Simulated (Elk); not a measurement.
How far to go with the basis cutoff: ZrC (I4mm, 2 atoms in the cell)

```
ZrC
1.0
    0.00000     2.35705     2.35705
    2.35705     0.00000     2.35705
    2.35705     2.35705     0.00000
Zr C
1 1
Direct
  0.01061   0.01061   0.98939
  0.50000   0.50000   0.50000
```

Computed with PBE, all-electron FP-LAPW, Elk's shipped species files, default APW+lo basis (Elk).

Base settings: xctype = 20; swidth = 0.00367493 Ha; ngridk = 4 4 4; rmtscf = 0.93; maxscl = 100.

The second cell is the first with its lattice scaled by 0.98.

The mesh stays at the base's, so the ladder's end is converged at best in this setting alone.

Only quantities that move along the ladder and can be compared are tabulated.

The starting cell has typed, rounded lattice constants, without a prior relaxation at this level. Its lattice was rescaled by up to half a per cent. One atom was moved a little off its site on purpose. Values depend on the basis (sphere radii, cutoffs, local orbitals), which need not be converged. Without a gap this mesh is coarse (it stands for a supercell whose shortest vector is 13 Å).

Steps (rgkmax): 4.14; 4.43; 4.7; 4.95; 5.19; 5.42; 5.86; 6.26; 6.64; 7.34; 7.67; 8.13; 8.57; 9.26.

What is the coarsest rgkmax that holds the free energy within 5 meV/atom of the last step, with all finer ones?

8.13; the step before is off by 11 meV/atom.

What is the coarsest rgkmax that holds the energy of the compressed cell less the first within 2 meV/atom of the last step, with all finer ones?

7.34; the step before is off by 7.1 meV/atom.

| rgkmax | free energy less the last step's (meV/atom) | energy of the compressed cell less the first (meV/atom) |
|---|---|---|
| 4.14 | 2611.05 | 46.41 |
| 4.43 | 1890.85 | -80.18 |
| 4.7 | 1353.05 | 54.85 |
| 4.95 | 923.92 | -34.07 |
| 5.19 | 689.34 | 58.45 |
| 5.42 | 530.14 | -17.33 |
| 5.86 | 248.87 | 24.46 |
| 6.26 | 119.79 | 57.19 |
| 6.64 | 72.52 | 29.20 |
| 7.34 | 19.37 | 34.73 |
| 7.67 | 11.13 | 34.80 |
| 8.13 | 4.16 | 35.94 |
| 8.57 | 1.33 | 35.91 |
| 9.26 | 0.00 | 36.33 |

Two neighbours can agree and both be off: 7.34 and 7.67 differ by 0.07 meV/atom in the energy of the compressed cell less the first, yet lie about 1.5 meV/atom from the last step.

Left out of this page: 2 runs of the series failed or unconverged.
